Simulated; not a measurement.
**A computed series for ZrO2: element substitutions**

The reference is ZrO2 (space group P4_2/nmc, No. 137; a = 3.601 Å, c = 5.230 Å).

Each row replaces one element on all its sites; cell and atoms are relaxed.

Method: r2SCAN (PAW; 500 eV plane waves; spin-orbit coupling left out), earlier PAW set.

```tsv
variant	band gap	density	space group
base	4.60 eV	6.03 g/cm³	P4_2/nmc (No. 137)
Zr → Hf	5.27 eV	10.50 g/cm³	P4_2/nmc (No. 137)
Zr → Sr	zero	4.59 g/cm³	I4/mmm (No. 139)
Zr → Zn	zero	5.62 g/cm³	I4/mmm (No. 139)
```

Other magnetic orders, which the real material may have, were not ruled out. Spin-orbit coupling, missing from the scalar runs, can matter with Hf. Stability against distortions was not tested. Spin-polarised in the final run: ZnO2; the other runs are not. This is not the structure that HfO2 has at room temperature and ambient pressure. This is not the structure that ZrO2 has at room temperature and ambient pressure.
